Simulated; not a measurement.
Consider the energy of the planar defects of cell A: its excess over the perfect crystal divided by two times its cross-section, so a mean of the two. Reaction: 48 Ir (fcc) → cell A.

Cell A: a periodic cell of Ir (fcc, Fm-3m) with two planar defects parallel to (310), composition Ir48, 23.7 Å² in cross-section and 30.2 Å long, its in-plane vectors held at the host's; spin state with PBE: run without spin, k-point mesh 9×6×1.
```yaml
crystal:
  lattice:
    - [3.87175, 0.00000, 0.00000]
    - [0.00000, 6.12178, 0.00000]
    - [0.00000, 0.00000, 30.20360]
  atoms:
    - { symbol: Ir, position: [0.00000, 0.91986, 0.05758] }
    - { symbol: Ir, position: [0.00000, 0.31905, 0.01628] }
    - { symbol: Ir, position: [0.00000, 0.51926, 0.09827] }
    - { symbol: Ir, position: [0.50000, 0.61569, 0.04074] }
    - { symbol: Ir, position: [0.50000, 0.00039, 0.99998] }
    - { symbol: Ir, position: [0.50000, 0.21503, 0.07741] }
    - { symbol: Ir, position: [0.00000, 0.71578, 0.17948] }
    - { symbol: Ir, position: [0.00000, 0.11658, 0.13896] }
    - { symbol: Ir, position: [0.00000, 0.31574, 0.21993] }
    - { symbol: Ir, position: [0.50000, 0.41716, 0.15891] }
    - { symbol: Ir, position: [0.50000, 0.81774, 0.11983] }
    - { symbol: Ir, position: [0.50000, 0.01816, 0.20029] }
    - { symbol: Ir, position: [0.00000, 0.51617, 0.30166] }
    - { symbol: Ir, position: [0.00000, 0.91517, 0.26027] }
    - { symbol: Ir, position: [0.00000, 0.11559, 0.34074] }
    - { symbol: Ir, position: [0.50000, 0.21755, 0.28108] }
    - { symbol: Ir, position: [0.50000, 0.61759, 0.24063] }
    - { symbol: Ir, position: [0.50000, 0.81675, 0.32160] }
    - { symbol: Ir, position: [0.00000, 0.31764, 0.41982] }
    - { symbol: Ir, position: [0.00000, 0.71830, 0.38315] }
    - { symbol: Ir, position: [0.00000, 0.93294, 0.46059] }
    - { symbol: Ir, position: [0.50000, 0.01347, 0.40299] }
    - { symbol: Ir, position: [0.50000, 0.41407, 0.36230] }
    - { symbol: Ir, position: [0.50000, 0.61428, 0.44428] }
    - { symbol: Ir, position: [0.00000, 0.41986, 0.90299] }
    - { symbol: Ir, position: [0.00000, 0.81905, 0.94428] }
    - { symbol: Ir, position: [0.00000, 0.01926, 0.86230] }
    - { symbol: Ir, position: [0.50000, 0.11569, 0.91982] }
    - { symbol: Ir, position: [0.50000, 0.50039, 0.96059] }
    - { symbol: Ir, position: [0.50000, 0.71503, 0.88315] }
    - { symbol: Ir, position: [0.00000, 0.21578, 0.78108] }
    - { symbol: Ir, position: [0.00000, 0.61658, 0.82160] }
    - { symbol: Ir, position: [0.00000, 0.81574, 0.74063] }
    - { symbol: Ir, position: [0.50000, 0.91716, 0.80166] }
    - { symbol: Ir, position: [0.50000, 0.31774, 0.84074] }
    - { symbol: Ir, position: [0.50000, 0.51816, 0.76027] }
    - { symbol: Ir, position: [0.00000, 0.01617, 0.65891] }
    - { symbol: Ir, position: [0.00000, 0.41517, 0.70029] }
    - { symbol: Ir, position: [0.00000, 0.61559, 0.61983] }
    - { symbol: Ir, position: [0.50000, 0.71755, 0.67948] }
    - { symbol: Ir, position: [0.50000, 0.11759, 0.71993] }
    - { symbol: Ir, position: [0.50000, 0.31675, 0.63896] }
    - { symbol: Ir, position: [0.00000, 0.81764, 0.54074] }
    - { symbol: Ir, position: [0.00000, 0.21830, 0.57741] }
    - { symbol: Ir, position: [0.00000, 0.43294, 0.49998] }
    - { symbol: Ir, position: [0.50000, 0.51347, 0.55758] }
    - { symbol: Ir, position: [0.50000, 0.91407, 0.59827] }
    - { symbol: Ir, position: [0.50000, 0.11428, 0.51628] }
```

Reference: Ir (fcc, Fm-3m), 1 atom in the cell, the relaxed perfect crystal repeated, atoms not moved again; spin state with PBE: run without spin, k-point mesh 9×6×58 on the run's own vectors.

Plane-wave PAW calculations with the program, its default PAW set, cutoff 420 eV, 500 eV for r2SCAN. The structures are at rest with PBE, within the held lattices; other levels are single points on them. Neutral cells; Fermi-Dirac smearing of at most 0.10 eV in the solids, energies taken to zero width. The lattices are those relaxed with PBE, so at other levels the solids can be strained, which adds to the spread. Larger cells are relaxed from a start prepared with the learned potential CHGNet, on a coarser mesh till forces fall under 0.03 eV/Å, which some starts already meet. A dispersion term (D3(BJ), or D4 for r2SCAN) was computed beside these levels and is taken off wherever the name lacks it. No zero-point or thermal terms. No structure search was made; lower ones may exist. The runs are scalar-relativistic, without spin-orbit coupling. No correction for cell size. The meshes may leave some tens of mJ/m² unsettled. Cell A has symmetry Pnma within 0.02 Å and got no random move, so less symmetric positions, which may lie lower, weren't tried. Values are rounded to 10 mJ/m².

Q: Predict the value from PBE.

A: 1600 mJ/m², for 48 Ir (fcc) → cell A.

Q: How does the value move with the functional?

A: 
| Level | value (mJ/m²) | less PBE |
|---|---|---|
| r2SCAN | 1710 | 110 |

The levels shown span 110 mJ/m², from PBE (1600) to r2SCAN (1710).
